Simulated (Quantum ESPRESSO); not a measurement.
# Relaxation of cell and atoms of Li2ZrN2 (P-3m1, 5 atoms in the cell) at several settings

```
CELL_PARAMETERS angstrom
      3.25372     0.00000     0.00000
     -1.62686     2.81781     0.00000
      0.00000     0.00000     5.39306
ATOMIC_POSITIONS crystal
  Li 0.66667 0.33333 0.38357
  Li 0.33333 0.66667 0.61643
  Zr 0.00000 0.00000 0.00000
  N  0.66667 0.33333 0.77690
  N  0.33333 0.66667 0.22310
```

Base: PBEsol, GBRV 1.5 ultrasoft (PBESOL) pseudopotentials in Quantum ESPRESSO 7.5. Its settings: ecutwfc = 40 Ry; ecutrho = 320 Ry; occupations = fixed; potentials = {Li: li_pbesol_v1.4.uspp.F.UPF, Zr: zr_pbesol_v1.uspp.F.UPF, N: n_pbesol_v1.2.uspp.F.UPF}; K_POINTS = automatic 6 6 3 1 1 1; nbnd = 18; conv_thr = 1e-09 Ry. Starting volume 9.89 Å³ per atom.

Each line gives the change from the base single point and the result:

- calculation: scf → vc-relax; tprnfor: true → default; tstress: true → default: pressure 0.01 GPa; largest force (vector length) 0.006 eV/Å; final cell a = 3.2580 Å, b = 3.2580 Å, c = 5.4209 Å, α = 90.00°, β = 90.00°, γ = 120.00°; final volume per atom 9.97 Å³; relaxation steps 6; free energy against the base single point -0.3 meV/atom.
- calculation: scf → vc-relax; tprnfor: true → default; tstress: true → default; vdw_corr: default → grimme-d3; dftd3_version: default → 4; dftd3_threebody: default → false [DFT, PBEsol-D3(BJ), plane waves, GBRV 1.5 ultrasoft (PBESOL) pseudopotentials]: pressure -0.05 GPa; largest force (vector length) 0.014 eV/Å; final cell a = b = 3.2292 Å, c = 5.3265 Å, α = β = 90.00°, γ = 120.00°; final volume per atom 9.62 Å³; relaxation steps 6.
- calculation: scf → vc-relax; tprnfor: true → default; tstress: true → default; ecutwfc: 40 Ry → 56 Ry; ecutrho: 320 Ry → 448 Ry: pressure 0.01 GPa; largest force (vector length) 0.006 eV/Å; final cell a = 3.2576 Å, b = 3.2576 Å, c = 5.4198 Å, α = 90.00°, β = 90.00°, γ = 120.00°; final volume per atom 9.96 Å³; relaxation steps 6; free energy against the base single point -2.5 meV/atom (mostly from the higher cutoff, not from the relaxation).

The starting cell comes from a database of computed structures (which also holds hypothetical and non-ambient phases and stackings), without a prior relaxation at this level. Its lattice was rescaled by a random factor within 2.5 % of one.
